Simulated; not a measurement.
**How far PBE and PBEsol part for Ir, uniaxial strain ε_xx = +5.96 %**

Take Ir in the fcc (Cu type) structure (space group Fm-3m, No. 225; a = 3.872 Å; relaxed with 0.1 eV smearing) as the base. Axes: x, y, z lie along the cube axes.

(Cell as relaxed with PBE.)

Levels (PAW): PBE (420 eV, no spin-orbit coupling); PBEsol (420 eV, no spin-orbit coupling).

Each level relaxes its own structure.

```
base                      PBE    PBEsol
-------------------  --------  --------
volume per atom      14.51 Å³  14.06 Å³
lattice parameter a   3.872 Å   3.831 Å
band gap                 zero      zero
```

Modification: uniaxial strain ε_xx = +5.96 %, all other strain components held at zero; the atoms relax in the strained cell.

| quantity | PBE | PBEsol |
|---|---|---|
| energy relative to the base (free energy F) | +82 meV/atom | ___ |
| pressure (mean of the normal stresses, compression positive) | -16.6 GPa | ___ |
| shortest interatomic distance | 2.738 Å | ___ |

Q: What does PBEsol give?

A: 
- energy relative to the base (free energy F), PBEsol: +88 meV/atom
- pressure (mean of the normal stresses, compression positive), PBEsol: -18.5 GPa
- shortest interatomic distance, PBEsol: 2.709 Å

PBE's energy relative to the base lies 6.0 meV/atom below PBEsol's; PBE's pressure lies 1.9 GPa above PBEsol's; PBE's shortest interatomic distance lies 0.029 Å above PBEsol's (1.1 %). Neither level is exact; PBEsol is the comparison here, not a measurement.

Stability against distortions was not tested. The final runs are not spin-polarised.
